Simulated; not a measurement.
Output of an unnamed-code run (abridged):

```
WARN dft: RAYON_NUM_THREADS=1 ignored (pool sized by the plan → 1); use --threads N
Pseudopotentials: kind: paw
Pseudopotential: Al, paw, valence charge 3
Pseudopotential: Ru, paw, valence charge 16
Crystal: 2 atoms, lattice volume = 26.332 Å³
Basis set: ecut = 420.4159175005146 eV, 485 PW (Γ), exchange–correlation on 40×40×40 points (8 copies of the dense FFT grid, shifted against one another)
Bands: 14, of which v1, the nominal top of the filled ones, is band 10 counted from 1 (9 counted from 0)
Symmetry: 8 space group operations
Space group: P4mm (ITA 99), of the structure as read, at distance tolerance 3.0e-5 Å
k-points: 126 of 1331 (time reversal used)
Initial density: superposition of atomic densities (neutral atoms: chi_scale 0, normalization atom), corrected by the library's trained network
Initial wavefunctions: pseudopotential atomic-orbital guess
Eigensolver: davidson
Functional: x = pbe(κ = 0.804, μ = 0.2195149727645171), c = pbe(β = 0.06672455060314922)
SCF iter   1: F=—  HF=-6417.462666 eV  |F-HF|=—  |Δ(HF+E_count)|=         —  Δρ=3.61e-3  dr2=3.66e-3  ethr=1.77e-3  ⟨swp⟩=5.0  Hψ=9230  notcnv=0
all-band conjugate gradients solve this SCF's bands
preconditioner: auto → none
SCF iter   2: F=—  HF=-6417.462018 eV  |F-HF|=—  |Δ(HF+E_count)|=   6.48e-4  Δρ=2.22e-3  dr2=1.61e-3  ethr=1.92e-5  ⟨swp⟩=2.1  Hψ=2973  notcnv=0
SCF iter   3: F=—  HF=-6417.461673 eV  |F-HF|=—  |Δ(HF+E_count)|=   3.45e-4  Δρ=3.06e-4  dr2=1.58e-5  ethr=8.49e-6  ⟨swp⟩=2.1  Hψ=2256  notcnv=0
SCF iter   4: F=—  HF=-6417.461624 eV  |F-HF|=—  |Δ(HF+E_count)|=   4.88e-5  Δρ=9.23e-5  dr2=1.19e-6  ethr=8.34e-8  ⟨swp⟩=2.2  Hψ=2435  notcnv=0
iter 5 did not close the SCF: its close was put off for the readings that it lacked (scf_convergence_deferred on its scf_iter line)
SCF iter   5: F=-6417.461624 eV  HF=-6417.461624 eV  |F-HF|=3.28e-8  |Δ(HF+E_count)|=   2.04e-7  Δρ=1.72e-5  dr2=4.25e-8  ethr=6.25e-9  ⟨swp⟩=2.3  Hψ=2932  notcnv=0
SCF iter   6: F=-6417.461624 eV  HF=-6417.461624 eV  |F-HF|=2.33e-9  |Δ(HF+E_count)|=   1.60e-8  Δρ=4.04e-6  dr2=3.32e-9  ethr=2.24e-10  ⟨swp⟩=2.3  Hψ=6245  notcnv=0
SCF 1 converged in 6 iterations: F = -6417.461624 eV  dr2 = 3.32e-9
SCF converged after 6 iterations
Free energy (F): -6417.461624 eV
Harris-Foulkes:  -6417.461624 eV  (|F-HF|=2.33e-9)
Internal energy: -6417.408624 eV  (E = F + TS)
E sigma→0 (E₀):  -6417.435124 eV
Entropy (-TS):   -0.053000 eV (-26.500 meV/atom)
Fermi energy:    16.445592 eV
--- Per-component energies (eV) ---
  E_band       = -114.216859
  E_kinetic    = 544.277619
  E_local      = -1782.445294  (includes V_loc(G=0)·N_el)
  E_nonlocal   = 354.803170
  E_hartree    = 633.696673
  E_xc         = -232.624035
  E_vxc        = -271.254114  (∫ρ·V_xc dr)
  E_paw        = -3929.333054  (= ΣΔE_a)
  E_vpaw       = -226.992185  (= ΣTr[D̂ρ^β])
  E_aug_tail   = -0.000178  (compensation charges beyond the density's cutoff)
  E_ewald      = -2005.783526
  E_smearing   = -0.053000  (= −TS)
  E_closure    = 0.000000  (closes the sum)
  Σ components = -6417.461624   (vs F -6417.461624, Δ=0.00e0)
--- Forces (eV/Å), atoms counted from 1 ---
  atom   1  Al     0.00000000     0.00000000    -0.41635768
  atom   2  Ru     0.00000000     0.00000000     0.41643454
  max |Σ_I F_I| component: 7.69e-5 eV/Å
--- Stress (GPa, compression-positive) ---
        6.805236       0.000000       0.000000
        0.000000       6.805236       0.000000
        0.000000       0.000000       6.582645
  P = ⅓ Tr σ = 6.7310 GPa (67.310 kbar)
  The stress holds the Pulay correction. Without it, at fixed plane waves, as pw.x and ABINIT print it: P = 6.6608 GPa
--- Band table (eV; the first three rows and the last of 126) ---
  k-point 0: bands = ["-55.3625", "-25.3132", "-25.3132", "-25.3128", "6.6870", "12.7792", "12.7812", "16.6193", "16.6226", "16.6226", "22.6111", "22.6111", "22.6137", "27.4752"]
  k-point 1: bands = ["-55.3612", "-25.3307", "-25.3117", "-25.3117", "6.8473", "12.8359", "12.8375", "16.4237", "16.4237", "16.6393", "21.8715", "22.9298", "22.9298", "27.1142"]
  k-point 2: bands = ["-55.3576", "-25.3786", "-25.3077", "-25.3077", "7.3162", "12.9318", "12.9941", "15.9587", "15.9587", "16.6934", "20.5060", "23.7549", "23.7549", "26.2361"]
  k-point 125: bands = ["-55.3137", "-25.4804", "-25.4801", "-25.4797", "11.6424", "11.7938", "11.7968", "17.7942", "17.7951", "19.3612", "19.8905", "20.8681", "20.8746", "25.2595"]
```

The structure:

```
CELL_PARAMETERS angstrom
      2.97505     0.00000     0.00000
      0.00000     2.97505     0.00000
      0.00000     0.00000     2.97505
ATOMIC_POSITIONS crystal
  Al 0.50000 0.50000 0.51681
  Ru 0.00000 0.00000 0.00000
```

Reconstruct the input of this run.

Other spellings and defaults could give the same log, and not every line can be read from it. The input that was run (DFT, PBE, plane waves, default PAW files):

Unnamed-code input:
```yaml
# RuAl
crystal:
  lattice:
    - [2.975050, 0.000000, 0.000000]
    - [0.000000, 2.975050, 0.000000]
    - [0.000000, 0.000000, 2.975050]
  atoms:
    - { symbol: Al, position_ang: [1.487525, 1.487525, 1.537524] }
    - { symbol: Ru, position_ang: [0.000000, 0.000000, 0.000000] }
basis:
  ecutwfc: 30.9 Ry
kpoints:
  mp_grid: { grid: [11, 11, 11] }
hamiltonian:
  xc: pbe
  pseudopotentials: { kind: paw }
scf:
  occupations: { method: fermi_dirac, width: 0.0073 Ry }
output:
  forces: true
  eigenvalues: true
  stress: true
```

The starting cell has typed, rounded lattice constants, without a prior relaxation at this level. Its lattice was rescaled by up to half a per cent. One atom was moved a little off its site on purpose. Spin polarisation is off. With a pressure of about 7 GPa the cell is away from its equilibrium volume at this level. The unnamed code's pressure includes its estimate of the finite-basis (Pulay) stress.

The unnamed code is a first-principles code.
